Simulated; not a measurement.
Cost and result by functional for the adsorption energy of H2O on monolayer 1H MoS2, one in a 3x3 cell, started at the site 'top S', in the program (plane waves, PAW). Single points on the PBE structure, on one kind of machine; costs are rough ratios of the slab run's core time (references not counted) to the cheapest single point. r2SCAN's cost holds its higher cutoff (500 against 420 eV). Differences are taken against HSE06 for comparison alone: no measured value is at hand, so the table doesn't rank accuracy. All the slab runs used the same k-mesh.

Host crystal: monolayer 1H MoS2, with a band gap (PBE, scalar-relativistic without spin-orbit coupling).

Slab: 30 atoms; k 2x2x1, smearing 0.01 eV, dipole-corrected; 1 atoms held, the rest relaxed; no symmetry held; no spin, no spin-orbit, no U, no dispersion correction (water is only physisorbed here, so the binding is likely too weak). At the end no host atom lies within bonding distance. In PBE it is, or lies within 0.03 eV of, the lowest of the starts that converged. These notes are the PBE run's. Adsorption energies are against H2O(g). A negative adsorption energy means that the adsorbate is more stable on the surface than in its reference.

```csv
functional,relative cost,adsorption energy (eV),less HSE06 (eV)
RPBE,1,-0.01,0.00
r2SCAN,2,-0.03,-0.01
HSE06,50,-0.01,0.00
PBE (the relaxed run's value),–,-0.02,-0.01
```

The values span 0.02 eV, while the single points' costs differ by a factor of roughly 50. Differences are of unrounded values.

The program is a first-principles code.
